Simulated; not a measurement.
Start of a relaxation of (Mg,Zn,Cd)O alloy cell Cd7Mg6Zn3O16 (rock salt start), prepared with a machine-learned potential:

```yaml
crystal:
  lattice:
    - [-4.54624, 4.49257, 4.55277]
    - [4.54692, -4.53262, 4.59329]
    - [4.55795, 4.54425, -4.59264]
  atoms:
    - { symbol: Mg, position: [0.99108, 0.24829, 0.74899] }
    - { symbol: Zn, position: [0.97519, 0.48722, 0.53086] }
    - { symbol: Mg, position: [0.00882, 0.75120, 0.25062] }
    - { symbol: Cd, position: [0.24652, 0.99872, 0.74475] }
    - { symbol: Mg, position: [0.00049, 0.99015, 0.99852] }
    - { symbol: Cd, position: [0.24729, 0.24272, 0.49596] }
    - { symbol: Cd, position: [0.23533, 0.49303, 0.24598] }
    - { symbol: Cd, position: [0.50023, 0.75550, 0.74591] }
    - { symbol: Zn, position: [0.23542, 0.74541, 0.99784] }
    - { symbol: Mg, position: [0.50711, 0.98446, 0.46796] }
    - { symbol: Cd, position: [0.49883, 0.24816, 0.24506] }
    - { symbol: Mg, position: [0.75312, 0.51033, 0.77152] }
    - { symbol: Zn, position: [0.48871, 0.52450, 0.98539] }
    - { symbol: Cd, position: [0.75330, 0.74858, 0.49523] }
    - { symbol: Mg, position: [0.75642, 0.99024, 0.23761] }
    - { symbol: Cd, position: [0.75150, 0.25256, 0.00029] }
    - { symbol: O, position: [0.50344, 0.74879, 0.22292] }
    - { symbol: O, position: [0.50583, 0.98875, 0.01319] }
    - { symbol: O, position: [0.51200, 0.30420, 0.79112] }
    - { symbol: O, position: [0.81905, 0.52052, 0.29889] }
    - { symbol: O, position: [0.51835, 0.49938, 0.52024] }
    - { symbol: O, position: [0.76919, 0.75604, 0.01616] }
    - { symbol: O, position: [0.75312, 0.01127, 0.73373] }
    - { symbol: O, position: [0.98622, 0.20731, 0.22304] }
    - { symbol: O, position: [0.74881, 0.24009, 0.51440] }
    - { symbol: O, position: [0.99464, 0.50926, 0.98974] }
    - { symbol: O, position: [0.99403, 0.74636, 0.77469] }
    - { symbol: O, position: [0.24757, 0.97770, 0.23955] }
    - { symbol: O, position: [0.98542, 0.99845, 0.48239] }
    - { symbol: O, position: [0.21725, 0.23459, 0.98221] }
    - { symbol: O, position: [0.21618, 0.49597, 0.74679] }
    - { symbol: O, position: [0.27953, 0.79026, 0.48844] }
```

Level of theory: PBE (plane waves to 420 eV, PAW). No spin–orbit coupling. Its k-point mesh 3×3×3, Fermi–Dirac width 0.01 eV.

Held fixed: nothing of the cell; free forces relaxed under 0.03 eV/Å.

What does it relax into, and how much energy is released?

The energy falls by 0.038 eV, and the end has space group P1.

```yaml
crystal:
  lattice:
    - [-4.51957, 4.49846, 4.56345]
    - [4.52562, -4.53110, 4.60207]
    - [4.52251, 4.53397, -4.59609]
  atoms:
    - { symbol: Mg, position: [0.99149, 0.24809, 0.74926] }
    - { symbol: Zn, position: [0.97706, 0.48417, 0.52255] }
    - { symbol: Mg, position: [0.00879, 0.75148, 0.25115] }
    - { symbol: Cd, position: [0.24672, 0.99794, 0.74630] }
    - { symbol: Mg, position: [0.00208, 0.99173, 0.00261] }
    - { symbol: Cd, position: [0.24827, 0.24509, 0.49849] }
    - { symbol: Cd, position: [0.23732, 0.49389, 0.24623] }
    - { symbol: Cd, position: [0.49749, 0.75445, 0.74476] }
    - { symbol: Zn, position: [0.23865, 0.74549, 0.99747] }
    - { symbol: Mg, position: [0.50586, 0.98637, 0.47153] }
    - { symbol: Cd, position: [0.49986, 0.25044, 0.24507] }
    - { symbol: Mg, position: [0.75465, 0.50963, 0.76849] }
    - { symbol: Zn, position: [0.49466, 0.52743, 0.98511] }
    - { symbol: Cd, position: [0.75363, 0.74787, 0.49674] }
    - { symbol: Mg, position: [0.75554, 0.99259, 0.24220] }
    - { symbol: Cd, position: [0.74985, 0.25218, 0.00109] }
    - { symbol: O, position: [0.50308, 0.74735, 0.22203] }
    - { symbol: O, position: [0.50127, 0.98606, 0.01214] }
    - { symbol: O, position: [0.51438, 0.30347, 0.78917] }
    - { symbol: O, position: [0.81283, 0.51864, 0.29316] }
    - { symbol: O, position: [0.51701, 0.49988, 0.51762] }
    - { symbol: O, position: [0.76968, 0.75691, 0.01506] }
    - { symbol: O, position: [0.75148, 0.01138, 0.73513] }
    - { symbol: O, position: [0.98427, 0.21280, 0.23089] }
    - { symbol: O, position: [0.74890, 0.23809, 0.51090] }
    - { symbol: O, position: [0.99585, 0.50891, 0.98947] }
    - { symbol: O, position: [0.99470, 0.74318, 0.77154] }
    - { symbol: O, position: [0.24703, 0.97926, 0.24075] }
    - { symbol: O, position: [0.98716, 0.99853, 0.48466] }
    - { symbol: O, position: [0.21683, 0.23247, 0.98457] }
    - { symbol: O, position: [0.21781, 0.49687, 0.74597] }
    - { symbol: O, position: [0.27583, 0.78736, 0.48787] }
```
